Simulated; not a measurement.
An input (r2SCAN, no spin-orbit coupling):

Input:
```yaml
crystal:
  lattice:
    - [-2.1376159547, 2.1376159547, 4.9480466779]
    - [2.1376159547, -2.1376159547, 4.9480466779]
    - [2.1376159547, 2.1376159547, -4.9480466779]
  atoms:
    - { symbol: Tl, position: [0.5, 0.5, 0] }
    - { symbol: Tl, position: [0.75, 0.25, 0.5] }
    - { symbol: Tl, position: [0.25, 0.75, 0.5] }
    - { symbol: Ti, position: [0, 0, 0] }
basis: { ecutwfc: 500, ecutrho_ratio: 4, xc_grid: 4, fft_grid_basis: typed }
kpoints: { mp_grid: { grid: [15, 15, 15] } }
hamiltonian:
  xc: r2scan
  dispersion: none
  pseudopotentials: { kind: paw }
scf: { occupations: { method: fermi_dirac, width: 0.05 }, convergence: { dr2_threshold: 0.0000000004 } }
output: { forces: true, stress: true }
checkpoint: { write: state.ck, write_every: 1000 }
```

Q: Which symmetry and how many k-points will the program report, and about how many plane waves at Γ?

A: Space group I4/mmm (ITA 139) with 16 operations, k-points 288 of 3375, and 2291 plane waves at Γ.

Q: And the final pressure?

A: 2.09 GPa (compression positive).

Single points use the geometry relaxed with PBEsol. Whether these cells are dynamically stable was not tested. The final runs are not spin-polarised. The cell was made from TiAl3 by this change: Al → Tl; the result is a hypothetical phase, not in the database extracts checked. TiTl3 is a metal here, with about 0.50 states/eV per atom at the Fermi level; this run without spin can't tell whether it would be magnetic.
